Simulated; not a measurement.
Consider the surface energy of the Co(0001) slab, the mean of its two faces. Reaction: 9 Co (hcp) → cell A.

Cell A: a slab of Co (hcp, P6₃/mmc) cut along (0001), 9 atoms, hexagonal cell of 2.49 Å (5.4 Å²), symmetry P-6m2, 16.1 Å thick under 16 Å of vacuum, in-plane vectors held at the crystal's; planes from bottom to top: Co × 9; all atoms within 0.5 Å of the crystal's sites, so no reconstruction; spin state with PBE: parallel moments, net moment 14.8 μB a cell, k-point mesh 21×21×1.
```yaml
crystal:
  lattice:
    - [2.49334, 0.00000, 0.00000]
    - [1.24667, 2.15929, 0.00000]
    - [0.00000, 0.00000, 32.10132]
  atoms:
    - { symbol: Co, position: [0.00000, 0.00000, 0.24981] }
    - { symbol: Co, position: [0.66667, 0.66667, 0.31085] }
    - { symbol: Co, position: [0.00000, 0.00000, 0.37452] }
    - { symbol: Co, position: [0.66667, 0.66667, 0.43704] }
    - { symbol: Co, position: [0.00000, 0.00000, 0.50000] }
    - { symbol: Co, position: [0.66667, 0.66667, 0.56296] }
    - { symbol: Co, position: [0.00000, 0.00000, 0.62548] }
    - { symbol: Co, position: [0.66667, 0.66667, 0.68915] }
    - { symbol: Co, position: [0.00000, 0.00000, 0.75019] }
```

Reference: Co (hcp, P6₃/mmc), 2 atoms in the cell, a perfect crystal on lattice vectors that match the other cells'; spin state with PBE: parallel moments, net moment 3.2 μB a cell, k-point mesh 21×21×11 on the run's own vectors.

Computed with an electronic-structure code (plane waves, PAW), the program's default PAW set, cutoff 420 eV. The structures are at rest with PBE, within the held lattices; other levels are single points on them. Neutral cells; Fermi-Dirac smearing of at most 0.10 eV in the solids, energies taken to zero width. The lattices are those relaxed with PBE, so at other levels the solids can be strained, which adds to the spread. A dispersion term (D3(BJ), or D4 for r2SCAN) was computed beside these levels and is taken off wherever the name lacks it. Nuclei at rest; no vibrational terms. The structures are the rest points that the relaxations reached, not proven lowest. Spin states are those reached from the starting moments, not proven ground states. Values are for these cell sizes.

Q: Predict the value from PBE.

A: 2.14 J/m², for 9 Co (hcp) → cell A.

Q: What do the other levels give, and how wide is the spread?

A: 
| Functional | value (J/m²) | less PBE |
|---|---|---|
| PBE+D3(BJ) | 2.83 | 0.69 |

The levels span 0.69 J/m², from PBE (2.14) to PBE+D3(BJ) (2.83).

The program is a code for electronic structure.
